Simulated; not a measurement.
We look at the energy change from cell B to cell A (Al taken out, H put in). Reaction: cell B + 1/2 H2 (gas) → cell A + Al (fcc). A negative value means that the right-hand side lies lower.

Cell A: a cell of composition Al47HO72, 3.82 g/cm³, corundum with one Al vacancy that holds an H atom, with a, b and their angle held at those of Al2O3 (corundum, R-3c); metallic (partly filled levels) with PBE; spin state with PBE: parallel moments, net moment 2.0 μB a cell, k-point mesh 3×3×2.
```yaml
crystal:
  lattice:
    - [9.61749, 0.00000, -0.00022]
    - [-4.80874, 8.32899, -0.00306]
    - [-0.00030, -0.00499, 13.15429]
  atoms:
    - { symbol: Al, position: [0.00008, 0.00014, 0.14759] }
    - { symbol: Al, position: [0.33303, 0.16623, 0.18537] }
    - { symbol: Al, position: [0.16726, 0.33359, 0.01937] }
    - { symbol: Al, position: [0.16636, 0.33415, 0.31456] }
    - { symbol: Al, position: [0.33133, 0.16409, 0.47961] }
    - { symbol: Al, position: [0.16547, 0.33290, 0.51938] }
    - { symbol: Al, position: [0.00024, 0.00068, 0.35111] }
    - { symbol: Al, position: [0.99993, 0.99954, 0.64842] }
    - { symbol: Al, position: [0.16360, 0.33338, 0.81635] }
    - { symbol: Al, position: [0.00058, 0.99918, 0.85220] }
    - { symbol: Al, position: [0.33351, 0.17237, 0.68752] }
    - { symbol: Al, position: [0.33390, 0.16698, 0.98126] }
    - { symbol: O, position: [0.34673, 0.99967, 0.25011] }
    - { symbol: O, position: [0.48600, 0.16587, 0.08407] }
    - { symbol: O, position: [0.99940, 0.34656, 0.24946] }
    - { symbol: O, position: [0.33304, 0.31931, 0.08415] }
    - { symbol: O, position: [0.15329, 0.15352, 0.25033] }
    - { symbol: O, position: [0.18010, 0.01317, 0.08355] }
    - { symbol: O, position: [0.18201, 0.16844, 0.58407] }
    - { symbol: O, position: [0.32085, 0.33402, 0.41792] }
    - { symbol: O, position: [0.33462, 0.01670, 0.58250] }
    - { symbol: O, position: [0.16560, 0.48647, 0.41422] }
    - { symbol: O, position: [0.48949, 0.31812, 0.58204] }
    - { symbol: O, position: [0.01426, 0.18044, 0.41678] }
    - { symbol: O, position: [0.01267, 0.33326, 0.91709] }
    - { symbol: O, position: [0.15267, 0.99961, 0.75002] }
    - { symbol: O, position: [0.16426, 0.17792, 0.91908] }
    - { symbol: O, position: [0.99893, 0.15242, 0.75055] }
    - { symbol: O, position: [0.31899, 0.48590, 0.91769] }
    - { symbol: O, position: [0.33918, 0.33709, 0.75979] }
    - { symbol: Al, position: [0.99949, 0.49965, 0.14745] }
    - { symbol: Al, position: [0.33329, 0.66640, 0.18547] }
    - { symbol: Al, position: [0.16627, 0.83302, 0.01809] }
    - { symbol: Al, position: [0.16640, 0.83298, 0.31394] }
    - { symbol: Al, position: [0.33264, 0.66570, 0.48036] }
    - { symbol: Al, position: [0.16790, 0.83425, 0.51809] }
    - { symbol: Al, position: [0.99936, 0.49997, 0.35122] }
    - { symbol: Al, position: [0.00029, 0.50150, 0.64858] }
    - { symbol: Al, position: [0.16595, 0.83182, 0.81318] }
    - { symbol: Al, position: [0.99992, 0.50056, 0.85185] }
    - { symbol: Al, position: [0.33889, 0.66160, 0.68427] }
    - { symbol: Al, position: [0.33247, 0.66508, 0.98125] }
    - { symbol: O, position: [0.34697, 0.49989, 0.25033] }
    - { symbol: O, position: [0.48584, 0.66633, 0.08420] }
    - { symbol: O, position: [0.00034, 0.84703, 0.24946] }
    - { symbol: O, position: [0.33287, 0.81940, 0.08335] }
    - { symbol: O, position: [0.15292, 0.65321, 0.24951] }
    - { symbol: O, position: [0.17975, 0.51319, 0.08375] }
    - { symbol: O, position: [0.17853, 0.66781, 0.58331] }
    - { symbol: O, position: [0.31986, 0.83335, 0.41664] }
    - { symbol: O, position: [0.32029, 0.51604, 0.58080] }
    - { symbol: O, position: [0.16637, 0.98615, 0.41582] }
    - { symbol: O, position: [0.48702, 0.81996, 0.58389] }
    - { symbol: O, position: [0.01344, 0.68034, 0.41602] }
    - { symbol: O, position: [0.01315, 0.83246, 0.91672] }
    - { symbol: O, position: [0.15299, 0.50007, 0.75002] }
    - { symbol: O, position: [0.16666, 0.68012, 0.91650] }
    - { symbol: O, position: [0.99796, 0.65222, 0.74967] }
    - { symbol: O, position: [0.31899, 0.98608, 0.91644] }
    - { symbol: O, position: [0.34686, 0.84609, 0.74920] }
    - { symbol: Al, position: [0.49960, 0.99926, 0.14791] }
    - { symbol: Al, position: [0.83306, 0.16641, 0.18531] }
    - { symbol: Al, position: [0.66506, 0.33296, 0.01955] }
    - { symbol: Al, position: [0.66580, 0.33266, 0.31368] }
    - { symbol: Al, position: [0.83365, 0.16529, 0.48147] }
    - { symbol: Al, position: [0.67290, 0.33384, 0.51645] }
    - { symbol: Al, position: [0.50024, 0.99957, 0.35194] }
    - { symbol: Al, position: [0.49838, 0.99897, 0.64823] }
    - { symbol: Al, position: [0.66626, 0.32991, 0.81678] }
    - { symbol: Al, position: [0.49811, 0.99897, 0.85145] }
    - { symbol: Al, position: [0.83312, 0.16692, 0.68554] }
    - { symbol: Al, position: [0.83291, 0.16649, 0.98160] }
    - { symbol: O, position: [0.84697, 0.00041, 0.24959] }
    - { symbol: O, position: [0.98631, 0.16684, 0.08353] }
    - { symbol: O, position: [0.49946, 0.34647, 0.25032] }
    - { symbol: O, position: [0.83227, 0.31904, 0.08350] }
    - { symbol: O, position: [0.65291, 0.15267, 0.24989] }
    - { symbol: O, position: [0.67989, 0.01274, 0.08342] }
    - { symbol: O, position: [0.67937, 0.16615, 0.58317] }
    - { symbol: O, position: [0.82009, 0.33238, 0.41610] }
    - { symbol: O, position: [0.83431, 0.01485, 0.58315] }
    - { symbol: O, position: [0.66672, 0.48584, 0.41698] }
    - { symbol: O, position: [0.98470, 0.31962, 0.58320] }
    - { symbol: O, position: [0.51376, 0.18001, 0.41632] }
    - { symbol: O, position: [0.51373, 0.33243, 0.91825] }
    - { symbol: O, position: [0.65352, 0.00134, 0.75072] }
    - { symbol: O, position: [0.66572, 0.17865, 0.91700] }
    - { symbol: O, position: [0.49929, 0.15346, 0.74960] }
    - { symbol: O, position: [0.82123, 0.48576, 0.91900] }
    - { symbol: O, position: [0.84696, 0.34611, 0.75087] }
    - { symbol: Al, position: [0.49973, 0.49973, 0.14806] }
    - { symbol: Al, position: [0.83315, 0.66660, 0.18529] }
    - { symbol: Al, position: [0.66629, 0.83158, 0.01975] }
    - { symbol: Al, position: [0.66734, 0.83338, 0.31479] }
    - { symbol: Al, position: [0.83403, 0.66828, 0.48041] }
    - { symbol: Al, position: [0.66586, 0.83275, 0.51959] }
    - { symbol: Al, position: [0.50038, 0.50029, 0.35224] }
    - { symbol: Al, position: [0.67119, 0.83780, 0.81703] }
    - { symbol: Al, position: [0.49967, 0.49881, 0.84463] }
    - { symbol: Al, position: [0.82174, 0.66052, 0.68492] }
    - { symbol: Al, position: [0.83221, 0.66636, 0.98112] }
    - { symbol: O, position: [0.84650, 0.49969, 0.25004] }
    - { symbol: O, position: [0.98627, 0.66645, 0.08339] }
    - { symbol: O, position: [0.49995, 0.84663, 0.25027] }
    - { symbol: O, position: [0.83347, 0.81978, 0.08394] }
    - { symbol: O, position: [0.65299, 0.65274, 0.25018] }
    - { symbol: O, position: [0.68013, 0.51344, 0.08425] }
    - { symbol: O, position: [0.69512, 0.67884, 0.58091] }
    - { symbol: O, position: [0.82120, 0.83456, 0.41433] }
    - { symbol: O, position: [0.83284, 0.51263, 0.58344] }
    - { symbol: O, position: [0.66672, 0.98624, 0.41670] }
    - { symbol: O, position: [0.98923, 0.82180, 0.58325] }
    - { symbol: O, position: [0.51430, 0.68021, 0.41694] }
    - { symbol: O, position: [0.51295, 0.83468, 0.91859] }
    - { symbol: O, position: [0.66173, 0.50158, 0.76017] }
    - { symbol: O, position: [0.66677, 0.68090, 0.91822] }
    - { symbol: O, position: [0.49843, 0.66156, 0.76094] }
    - { symbol: O, position: [0.82052, 0.98695, 0.91725] }
    - { symbol: O, position: [0.84674, 0.84689, 0.75021] }
    - { symbol: H, position: [0.49919, 0.42474, 0.58794] }
```

Cell B: a cell of composition Al48O72, 3.87 g/cm³, the unstrained host Al2O3 (corundum, R-3c) at its own PBE lattice; spin state with PBE: run without spin, k-point mesh 3×3×2.
```yaml
crystal:
  lattice:
    - [9.61749, 0.00000, 0.00000]
    - [-4.80874, 8.32899, 0.00000]
    - [0.00000, 0.00000, 13.12345]
  atoms:
    - { symbol: Al, position: [0.00000, 0.00000, 0.14790] }
    - { symbol: Al, position: [0.33333, 0.16667, 0.18543] }
    - { symbol: Al, position: [0.16667, 0.33333, 0.01877] }
    - { symbol: Al, position: [0.16667, 0.33333, 0.31457] }
    - { symbol: Al, position: [0.33333, 0.16667, 0.48123] }
    - { symbol: Al, position: [0.16667, 0.33333, 0.51877] }
    - { symbol: Al, position: [0.00000, 0.00000, 0.35210] }
    - { symbol: Al, position: [0.00000, 0.00000, 0.64790] }
    - { symbol: Al, position: [0.16667, 0.33333, 0.81457] }
    - { symbol: Al, position: [0.00000, 0.00000, 0.85210] }
    - { symbol: Al, position: [0.33333, 0.16667, 0.68543] }
    - { symbol: Al, position: [0.33333, 0.16667, 0.98123] }
    - { symbol: O, position: [0.34693, 0.00000, 0.25000] }
    - { symbol: O, position: [0.48640, 0.16667, 0.08333] }
    - { symbol: O, position: [0.00000, 0.34693, 0.25000] }
    - { symbol: O, position: [0.33333, 0.31974, 0.08333] }
    - { symbol: O, position: [0.15307, 0.15307, 0.25000] }
    - { symbol: O, position: [0.18026, 0.01360, 0.08333] }
    - { symbol: O, position: [0.18026, 0.16667, 0.58333] }
    - { symbol: O, position: [0.31974, 0.33333, 0.41667] }
    - { symbol: O, position: [0.33333, 0.01360, 0.58333] }
    - { symbol: O, position: [0.16667, 0.48640, 0.41667] }
    - { symbol: O, position: [0.48640, 0.31974, 0.58333] }
    - { symbol: O, position: [0.01360, 0.18026, 0.41667] }
    - { symbol: O, position: [0.01360, 0.33333, 0.91667] }
    - { symbol: O, position: [0.15307, 0.00000, 0.75000] }
    - { symbol: O, position: [0.16667, 0.18026, 0.91667] }
    - { symbol: O, position: [0.00000, 0.15307, 0.75000] }
    - { symbol: O, position: [0.31974, 0.48640, 0.91667] }
    - { symbol: O, position: [0.34693, 0.34693, 0.75000] }
    - { symbol: Al, position: [0.00000, 0.50000, 0.14790] }
    - { symbol: Al, position: [0.33333, 0.66667, 0.18543] }
    - { symbol: Al, position: [0.16667, 0.83333, 0.01877] }
    - { symbol: Al, position: [0.16667, 0.83333, 0.31457] }
    - { symbol: Al, position: [0.33333, 0.66667, 0.48123] }
    - { symbol: Al, position: [0.16667, 0.83333, 0.51877] }
    - { symbol: Al, position: [0.00000, 0.50000, 0.35210] }
    - { symbol: Al, position: [0.00000, 0.50000, 0.64790] }
    - { symbol: Al, position: [0.16667, 0.83333, 0.81457] }
    - { symbol: Al, position: [0.00000, 0.50000, 0.85210] }
    - { symbol: Al, position: [0.33333, 0.66667, 0.68543] }
    - { symbol: Al, position: [0.33333, 0.66667, 0.98123] }
    - { symbol: O, position: [0.34693, 0.50000, 0.25000] }
    - { symbol: O, position: [0.48640, 0.66667, 0.08333] }
    - { symbol: O, position: [0.00000, 0.84693, 0.25000] }
    - { symbol: O, position: [0.33333, 0.81974, 0.08333] }
    - { symbol: O, position: [0.15307, 0.65307, 0.25000] }
    - { symbol: O, position: [0.18026, 0.51360, 0.08333] }
    - { symbol: O, position: [0.18026, 0.66667, 0.58333] }
    - { symbol: O, position: [0.31974, 0.83333, 0.41667] }
    - { symbol: O, position: [0.33333, 0.51360, 0.58333] }
    - { symbol: O, position: [0.16667, 0.98640, 0.41667] }
    - { symbol: O, position: [0.48640, 0.81974, 0.58333] }
    - { symbol: O, position: [0.01360, 0.68026, 0.41667] }
    - { symbol: O, position: [0.01360, 0.83333, 0.91667] }
    - { symbol: O, position: [0.15307, 0.50000, 0.75000] }
    - { symbol: O, position: [0.16667, 0.68026, 0.91667] }
    - { symbol: O, position: [0.00000, 0.65307, 0.75000] }
    - { symbol: O, position: [0.31974, 0.98640, 0.91667] }
    - { symbol: O, position: [0.34693, 0.84693, 0.75000] }
    - { symbol: Al, position: [0.50000, 0.00000, 0.14790] }
    - { symbol: Al, position: [0.83333, 0.16667, 0.18543] }
    - { symbol: Al, position: [0.66667, 0.33333, 0.01877] }
    - { symbol: Al, position: [0.66667, 0.33333, 0.31457] }
    - { symbol: Al, position: [0.83333, 0.16667, 0.48123] }
    - { symbol: Al, position: [0.66667, 0.33333, 0.51877] }
    - { symbol: Al, position: [0.50000, 0.00000, 0.35210] }
    - { symbol: Al, position: [0.50000, 0.00000, 0.64790] }
    - { symbol: Al, position: [0.66667, 0.33333, 0.81457] }
    - { symbol: Al, position: [0.50000, 0.00000, 0.85210] }
    - { symbol: Al, position: [0.83333, 0.16667, 0.68543] }
    - { symbol: Al, position: [0.83333, 0.16667, 0.98123] }
    - { symbol: O, position: [0.84693, 0.00000, 0.25000] }
    - { symbol: O, position: [0.98640, 0.16667, 0.08333] }
    - { symbol: O, position: [0.50000, 0.34693, 0.25000] }
    - { symbol: O, position: [0.83333, 0.31974, 0.08333] }
    - { symbol: O, position: [0.65307, 0.15307, 0.25000] }
    - { symbol: O, position: [0.68026, 0.01360, 0.08333] }
    - { symbol: O, position: [0.68026, 0.16667, 0.58333] }
    - { symbol: O, position: [0.81974, 0.33333, 0.41667] }
    - { symbol: O, position: [0.83333, 0.01360, 0.58333] }
    - { symbol: O, position: [0.66667, 0.48640, 0.41667] }
    - { symbol: O, position: [0.98640, 0.31974, 0.58333] }
    - { symbol: O, position: [0.51360, 0.18026, 0.41667] }
    - { symbol: O, position: [0.51360, 0.33333, 0.91667] }
    - { symbol: O, position: [0.65307, 0.00000, 0.75000] }
    - { symbol: O, position: [0.66667, 0.18026, 0.91667] }
    - { symbol: O, position: [0.50000, 0.15307, 0.75000] }
    - { symbol: O, position: [0.81974, 0.48640, 0.91667] }
    - { symbol: O, position: [0.84693, 0.34693, 0.75000] }
    - { symbol: Al, position: [0.50000, 0.50000, 0.14790] }
    - { symbol: Al, position: [0.83333, 0.66667, 0.18543] }
    - { symbol: Al, position: [0.66667, 0.83333, 0.01877] }
    - { symbol: Al, position: [0.66667, 0.83333, 0.31457] }
    - { symbol: Al, position: [0.83333, 0.66667, 0.48123] }
    - { symbol: Al, position: [0.66667, 0.83333, 0.51877] }
    - { symbol: Al, position: [0.50000, 0.50000, 0.35210] }
    - { symbol: Al, position: [0.50000, 0.50000, 0.64790] }
    - { symbol: Al, position: [0.66667, 0.83333, 0.81457] }
    - { symbol: Al, position: [0.50000, 0.50000, 0.85210] }
    - { symbol: Al, position: [0.83333, 0.66667, 0.68543] }
    - { symbol: Al, position: [0.83333, 0.66667, 0.98123] }
    - { symbol: O, position: [0.84693, 0.50000, 0.25000] }
    - { symbol: O, position: [0.98640, 0.66667, 0.08333] }
    - { symbol: O, position: [0.50000, 0.84693, 0.25000] }
    - { symbol: O, position: [0.83333, 0.81974, 0.08333] }
    - { symbol: O, position: [0.65307, 0.65307, 0.25000] }
    - { symbol: O, position: [0.68026, 0.51360, 0.08333] }
    - { symbol: O, position: [0.68026, 0.66667, 0.58333] }
    - { symbol: O, position: [0.81974, 0.83333, 0.41667] }
    - { symbol: O, position: [0.83333, 0.51360, 0.58333] }
    - { symbol: O, position: [0.66667, 0.98640, 0.41667] }
    - { symbol: O, position: [0.98640, 0.81974, 0.58333] }
    - { symbol: O, position: [0.51360, 0.68026, 0.41667] }
    - { symbol: O, position: [0.51360, 0.83333, 0.91667] }
    - { symbol: O, position: [0.65307, 0.50000, 0.75000] }
    - { symbol: O, position: [0.66667, 0.68026, 0.91667] }
    - { symbol: O, position: [0.50000, 0.65307, 0.75000] }
    - { symbol: O, position: [0.81974, 0.98640, 0.91667] }
    - { symbol: O, position: [0.84693, 0.84693, 0.75000] }
```

Reference: Al (fcc, Fm-3m), 1 atom in the cell, k-point mesh 26×26×26 on the run's own vectors. Conventional cell: a = 4.042 Å, b = 4.042 Å, c = 4.042 Å, α = 90.00°, β = 90.00°, γ = 90.00°.

Reference: an isolated H2 molecule (singlet) in a box of 11 × 11 × 13 Å.

All numbers come from an electronic-structure code, plane waves with PAW, the program's default PAW set, cutoff 420 eV, 500 eV for r2SCAN. The structures are at rest with PBE, within the held lattices; other levels are single points on them. HSE06 runs on coarser k-point meshes, mended by the PBE difference between the two meshes. Some cells are metallic or hold partly filled levels, where a hybrid on a coarse mesh is less sure. Neutral cells; Fermi-Dirac smearing of at most 0.10 eV in the solids, energies taken to zero width. The lattices are those relaxed with PBE or held as stated, so at other levels the solids can be strained, which adds to the spread. Larger cells are relaxed from a start prepared with the learned potential CHGNet, on a coarser mesh till forces fall under 0.03 eV/Å, which some starts already meet. A dispersion term (D3(BJ), or D4 for r2SCAN) was computed beside these levels and is taken off wherever the name lacks it. Nuclei at rest; no vibrational terms. No structure search was made; lower ones may exist. Spin states are those reached from the starting moments, not proven ground states. Values are for these cell sizes. The state moves with the level: A is free of partly filled levels with HSE06 but metallic or partly filled with PBE. Cell B has symmetry R-3c within 0.02 Å and got no random move, so less symmetric positions, which may lie lower, weren't tried.

**Question.** What value does PBE give?

**Answer.** 8.98 eV, for cell B + 1/2 H2 (gas) → cell A + Al (fcc).

**Question.** What do the other levels give, and how wide is the spread?

**Answer.** 
| Level | value (eV) | less PBE |
|---|---|---|
| r2SCAN | 10.08 | 1.10 |
| HSE06 | 10.80 | 1.82 |

The levels shown span 1.82 eV, from PBE (8.98) to HSE06 (10.80).
